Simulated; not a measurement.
System: O vacancy in spinel ZnGa2O4 (charge state +2). All values below come from PBE, PAW (plane waves to 420 eV).

56-site cell at the relaxed PBE lattice, the Γ point alone, smearing 0.01 eV, spin-restricted, no finite-size correction. No zero-point or tunnelling terms. The charge state is imposed; whether it is stable for some Fermi level was not computed. Forms of the defect that were not tried may lie lower.

Barriers: single points on a 2×2×2 k-point mesh shifted by half a step at the bands' geometries (they differ from the bands' own by up to 0.06 eV, and are uncertain by about as much).

The step: one O atom jumps into the vacancy from a nearby O site. Atoms about the jump, Cartesian Å from the middle of the jump, before and after:

```tsv
atom	x0	y0	z0	x1	y1	z1
O1	1.17	0.00	1.17	-1.17	0.00	-1.17
Zn2	0.31	-1.46	0.31	-0.31	-1.46	-0.31
Ga3	1.05	2.02	1.05	1.08	2.25	1.08
Ga4	-1.08	2.25	-1.08	-1.05	2.02	-1.05
O5	-0.97	2.10	0.89	-0.89	2.10	0.97
O6	0.89	2.10	-0.97	0.97	2.10	-0.89
Zn7	-2.14	0.98	2.05	-2.05	0.98	2.14
Zn8	2.05	0.98	-2.14	2.14	0.98	-2.05
```

### Question
Give the saddle-point geometry and the barrier.

### Answer

| atom | x | y | z |
|---|---|---|---|
| O1 | 0.00 | 0.39 | 0.00 |
| Zn2 | 0.00 | -1.42 | 0.00 |
| Ga3 | 0.96 | 2.03 | 0.96 |
| Ga4 | -0.97 | 2.03 | -0.97 |
| O5 | -1.03 | 2.30 | 1.03 |
| O6 | 1.03 | 2.30 | -1.04 |
| Zn7 | -2.05 | 0.99 | 2.05 |
| Zn8 | 2.05 | 0.99 | -2.06 |
It lies 2.55 eV above the start and 2.55 eV above the end. The saddle point's order was not checked, and it lies on a symmetry element of the cell, where a band can be held.
